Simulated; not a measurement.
Band offset of GaN/ZnO (10-10) on ZnO by the potential line-up, from a (10-10) superlattice of 4 layers of GaN and 4 of ZnO (both in the wurtzite type), in-plane lattice that of ZnO strained by -3 %; the cell holds Ga8N8Zn8O8. Offsets are the edge of ZnO less that of GaN.

Methods: PBE (plane waves to 420 eV, PAW); HSE06 (plane waves to 420 eV, PAW); HSE06 with spin-orbit coupling (plane waves to 420 eV, PAW). Geometries and values that name no level are of the first. Values not marked SOC have no spin–orbit coupling; PBE gaps are too small against experiment. Its k-point mesh 8×5×1, Fermi–Dirac width 0.01 eV. HSE06 ran on meshes of its own (5×3×1, 6×4×4, 5×3×3); its edges and gaps are taken over the mesh and over extra points off it, mostly where PBE has its edges.

```json
[
 {"quantity (eV)": "valence edge over the bulk's mean potential (HSE06)", "GaN": "3.560", "ZnO": "2.160"},
 {"quantity (eV)": "conduction edge over the same (HSE06)", "GaN": "6.656", "ZnO": "4.596"}
]
```

In the superlattice the mean electrostatic potential energy in ZnO lies +0.548 eV against that in GaN (PBE).

Problem. Work out the offsets and the type of alignment.

Solution. Valence: 2.160 − (3.560) + (+0.548) = -0.85 eV. Conduction: 4.596 − (6.656) + (+0.548) = -1.51 eV. The junction is type II (staggered).
